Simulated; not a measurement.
The reference is HfO₂ (space group P4_2/nmc, No. 137; a = 3.6048 Å, c = 5.2650 Å).

Method: PBE (PAW; 420 eV plane waves; without spin-orbit coupling), earlier PAW set.

Carriers are added at fixed cell with a uniform background; the Fermi–Dirac width is that of 300 K.

One change was made to it. Results:

The Fermi level relative to the doped band's edge (positive inside the band; to 0.05 eV) amounts to +0.50 eV; the gap between the host's bands is still 4.67 eV; the largest internal atomic displacement comes out as 0.012 Å.

### Question
What was done to the base?
(A) electrons 7.0×10^21 cm⁻³
(B) holes 7.0×10^21 cm⁻³
(C) holes 2.0×10^22 cm⁻³
(D) holes 1.0×10^22 cm⁻³
(E) holes 3.0×10^21 cm⁻³

### Answer
A, electrons 7.0×10^21 cm⁻³. For comparison, the gap between the host's bands in the other runs: holes 7.0×10^21 cm⁻³ gives 4.77 eV; holes 3.0×10^21 cm⁻³ gives 4.74 eV; holes 1.0×10^22 cm⁻³ gives 3.86 eV; holes 2.0×10^22 cm⁻³ gives 4.27 eV.

Carriers are added with a uniform compensating background; total energy and stress of such cells depend on the potential's zero and are not compared; many-body gap narrowing is missing at this level. Spin-orbit coupling, missing from the scalar runs, can matter with Hf. Stability against distortions was not tested. This is not the structure that HfO2 has at room temperature and ambient pressure.
